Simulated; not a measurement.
System: antifluorite Na2O. Method: r²SCANh (PAW).

Settings: plane-wave cutoff 520 eV, 8×8×8 k mesh, Fermi–Dirac smearing 0.01 eV, scalar-relativistic PAW data made under PBE.

The volume scan:

```
V (Å³/atom)  E − E_lowest (meV/atom)  P (GPa)
-----------  -----------------------  -------
12.975                          7.29     3.36
13.317                          1.97     1.68
13.658                          0.00     0.20
14.105                          1.81    -1.45
14.341                          4.52    -2.22
```

Question: Estimate the bulk modulus from the pressures at 13.317 and 14.105 Å³/atom, and compare it with a fit to all energies.

Answer: B = −V dP/dV. Between V = 13.317 and 14.105 Å³/atom, dP/dV = (-1.45 − (1.68))/(14.105 − 13.317) = -3.97 GPa per Å³/atom; at the midpoint 13.711 Å³/atom this gives B ≈ 54.5 GPa. The third-order Birch–Murnaghan fit gives V0 = 13.709 Å³/atom, B0 = 54.2 GPa, B′ = 4.4, which lies within 1 % of that estimate.

Measured, for comparison: equilibrium volume per atom 14.25 Å³/atom (room temperature, not corrected to a static lattice; as tabulated in Shukla et al. (1998), arXiv:cond-mat/9803380). Computed (rounded) less measured: equilibrium volume per atom -3.8 %.

Static lattice: no zero-point or thermal effects.

Computing time: very roughly 6 core-minutes.
